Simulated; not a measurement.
ZnS (I-4m2), r2SCAN with spin-orbit coupling, rigid bands: Condition of this run: uniaxial stress zz = -2 GPa (compression positive) (the target of the relaxation). band gap 2.58 eV, N_c = 2.22e18 cm⁻³ and N_v = 2.76e19 cm⁻³ at 300 K, conductivity masses along x (a = (0.00, 2.66, 2.78) Å; b = (2.66, 0.00, 2.78) Å; c = (2.66, 2.66, 0.00) Å) of 0.204 mₑ (electrons) and 0.670 mₑ (holes). Take k_BT = 0.02585 eV.

### Question
A film of it is 5 nm thick, with its normal along the direction named. Estimate the confinement energies in an infinite well.

### Answer
ħ²π²/(2m t²) = 0.376 eV·nm²/(m/mₑ × t²) gives 73.7 meV for electrons and 22.4 meV for holes, so the gap would widen to about 2.68 eV. Finite barriers and nonparabolic bands lower this, and with several valleys or bands the heaviest mass along the normal sets the lowest level, not this average.

### Question
What thermal injection velocity √(2k_BT/πm) limits a ballistic channel along the direction named?

### Answer
1.19e7 cm/s for electrons and 6.57e6 cm/s for holes, a ratio of √(m_h/m_e) = 1.81, for dilute carriers.

### Question
Find the intrinsic carrier density and the intrinsic Fermi level.

### Answer
n_i = √(N_c N_v) exp(−E_g/2k_BT) = 7.83e18 × exp(−49.90) = 1.7e-3 cm⁻³. The level lies (k_BT/2) ln(N_v/N_c) = 33 meV from mid-gap (positive towards the conduction band). Each 0.1 eV added to the gap lowers n_i by a factor of 6.9.

Rigid, parabolic bands with the computed gap; masses take one relaxation time for all states.
